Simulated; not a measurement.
# Defect calculation: C interstitial in MgB2 (P6/mmm)

Calculation: PBE, PAW (plane waves to 420 eV). Cell and caveats: 108-site cell; 4×4×4 shifted k-points; start: void with 2B nearest, no. 1; finite-size errors of tenths of an eV; the relaxation kept the symmetry of the starting site; relaxed from one start, so a lower configuration may exist; flagged in the runs: a host that isn't quite at rest in this cell.

Neighbours after relaxation, in Å: of the C atom: B 1.51, B 1.51, B 1.66, B 1.66, Mg 2.16, Mg 2.16.

The name describes the start; the neighbours show where the atoms ended.

| charge | moment (μB) | largest move off a lattice site (Å) |
|---|---|---|
| 0 | not spin-polarised | 0.29 |

Flagged in the runs: a host that isn't quite at rest in this cell.
